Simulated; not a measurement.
Take Si in the diamond structure (space group Fd-3m, No. 227; a = 5.434 Å) as the base.

Modification: the cell is scaled by 1.0146 in all directions, atoms relaxed at fixed cell.

Levels (PAW, earlier PAW set): PBEsol (420 eV, without spin-orbit coupling); HSE06+SOC (420 eV, noncollinear with spin-orbit coupling).

The geometry is relaxed with PBEsol.

| Item | Value |
|---|---|
| PBEsol valence-band top at Γ | 0.00, 0.00, 0.00 eV |
| PBEsol lowest conduction level above the VBM at special points | X 0.68 eV; U 1.16 eV; K 1.16 eV; Γ 2.50 eV |

With HSE06+SOC at the same geometry, the valence-band top at Γ (three highest Kramers pairs, from the VBM) goes from 0.00, 0.00, 0.00 eV to 0.00, 0.00, -0.05 eV; the lowest conduction level above the VBM at special points goes from X 0.68 eV; U 1.16 eV; K 1.16 eV; Γ 2.50 eV to X 1.35 eV; U 1.86 eV; K 1.86 eV; Γ 3.25 eV. The threefold valence maximum splits by Δso ≈ 0.05 eV.

Single points use the geometry relaxed with PBEsol. HSE06 was sampled on its mesh, a few special points and the semilocal edge points, so its gap is an upper bound. Differences between runs with and without spin-orbit coupling are approximate. The levels and masses belong to the bands next to the band gap. The cells carry an imposed strain or load. No phonon test of stability was made.
